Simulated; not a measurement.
**Density of states at the Fermi level (states/eV per atom)**

Cell A: Re (hcp, P6₃/mmc), 2 atoms in the cell; spin state with PBE: run without spin, k-point mesh 24×24×14 on the run's own vectors. Conventional cell: a = b = 2.777 Å, c = 4.481 Å, α = β = 90.00°, γ = 120.00°.

Cell B: Re (hypothetical double hcp, ABAC stacking, P6₃/mmc), 4 atoms in the cell; spin state with PBE: run without spin, k-point mesh 24×24×8 on the run's own vectors. Conventional cell: a = 2.778 Å, b = 2.778 Å, c = 8.948 Å, α = 90.00°, β = 90.00°, γ = 120.00°.

All numbers come from an electronic-structure code, plane waves with PAW, its PAW set soft_1, cutoff 420 eV, 500 eV for r2SCAN. The structures are at rest with PBE; other levels are single points on them. Neutral cells; Fermi-Dirac smearing of at most 0.10 eV in the solids, energies taken to zero width. The lattices are those relaxed with PBE, so at other levels the solids can be strained, which adds to the spread. Spin-orbit coupling is left out. A dispersion term ran beside these levels; it doesn't touch the electrons. Both spins, broadened by a Gaussian of 0.2 eV on the run's mesh.

```json
[
 {"system": "A", "PBE": "0.84", "r2SCAN": "[?]"},
 {"system": "B", "PBE": "0.74", "r2SCAN": "0.70"}
]
```

### Question
Fill in the missing entries.

### Answer

- A, r2SCAN: 0.80
